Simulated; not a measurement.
**AlNi under a change: biaxial strain +2.60 %, plane normal [111]**

Take AlNi in the CsCl type structure (space group Pm-3m, No. 221; a = 2.894 Å; relaxed with 0.1 eV smearing) as the base. Axes: x, y, z lie along the cube axes.

Now apply this change: biaxial strain +2.60 %, plane normal [111] (Cartesian); in-plane vectors clamped, the third vector and the atoms free.

Method: Kohn–Sham DFT with the PBE functional, run with PAW and 420 eV plane waves, no SOC. k-mesh 20×20×20 (Γ-centred); smearing 0.1 eV (Fermi–Dirac).

| quantity | base | changed | shift |
|---|---|---|---|
| volume per atom | 12.11 Å³ | 12.60 Å³ | +0.49 Å³ |
| space group | Pm-3m (No. 221) | R-3m (No. 166) | – |
| energy relative to the base (free energy F) | 0 meV/atom | +17 meV/atom | +17 meV/atom |
| pressure | 0.0 GPa | -5.5 GPa | -5.5 GPa |
| band gap | zero | zero | – |
| out-of-plane strain | – | -1.18 % | – |
| ratio −ε⊥/ε∥ | – | 0.45 | – |
| mean in-plane stress (compression positive) | – | -8.3 GPa | – |

Cost of the whole job for the changed cell (relaxation, final SCF and bands): about 40 core-seconds (a rough figure).

Relaxations can't break the symmetry they start with, and stability was not tested. Starting moments died away in a run here; a magnetic solution may still exist. Run without spin polarisation: AlNi.
